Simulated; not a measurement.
O_Ca (rock-salt CaO host)

These are PBE, PAW (plane waves to 420 eV) values and carry that method's errors. The supercell holds 64 host sites (2×2×2 repeats of the unit cell), with a 2×2×2 shifted k-point sampling for the final energies. Site at the start: the Ca site. Charged cells carry a point-charge image correction with potential alignment at far atoms. Dielectric constants: PBE linear response of the host. Host gap at this level: 3.66 eV. A cell of this size leaves errors of a few tenths of an eV. The semilocal functional narrows the gap, so deep levels can fall outside it. Spin–orbit coupling is left out. Each state is the lowest found from its start.

Formation energies E_f are given with the Fermi level at the valence-band maximum. Chemical conditions: Ca-rich (Δμ(Ca) = 0.00 eV, Δμ(O) = -5.89 eV; only phases computed here count, gases as isolated molecules at 0 K); O-rich (Δμ(Ca) = -5.89 eV, Δμ(O) = 0.00 eV; only phases computed here count, gases as isolated molecules at 0 K). Reference phases: Ca: fcc Ca, O: O2 molecule in a box.

In at least one state atoms left their starting sites on relaxation (a large move, or an atom on the emptied site), so the name describes the start.

| charge | moment (μB) | point group | largest move off a lattice site (Å) | image correction with alignment (eV) | E_f, Ca-rich (eV) | E_f, O-rich (eV) |
|---|---|---|---|---|---|---|
| +2† | not spin-polarised | – | 1.26 | -0.16 | – | – |
| +1* | 3.0 | – | 1.13 | – | – | – |
| 0† | not spin-polarised | – | 1.33 | 0.00 | 14.44 | 2.66 |
| −1 | 1.0 | Cs | 1.38 | 0.30 | 14.47 | 2.68 |
| −2 | not spin-polarised | C4v | 1.45 | 0.83 | 15.28 | 3.49 |

* At this level the carrier isn't localised at the defect: at charge +1 holes occupy the valence band. Such a state is shallow or no state of the defect, and this cell gives it no level.

† Not settled in this cell, so no level is given: charge +2: a level filled in part, carriers not clearly localised, level within 0.1 eV of a band edge or past it; charge 0: a level filled in part, carriers not clearly localised, level within 0.1 eV of a band edge or past it. Both were run only without spin polarisation, so a magnetic state may lie lower, and the formation energies at charge 0 belong to the spinless state alone.

Point groups are those of the whole cell at tolerances of 0.03 and 0.1 Å ("near" where only the looser one holds); none is given for unsettled states.

Starting moments that weren't kept: charge +1 began with 1 μB and ended with 3.0.

Transition levels above the valence-band maximum: ε(−1/−2) = 0.81 eV. With a charge missing or unsettled, these needn't be thermodynamic levels.

Flagged in the runs: a strain field that reaches the edge of the cell.

All states together cost around 90 core-minutes (rough).
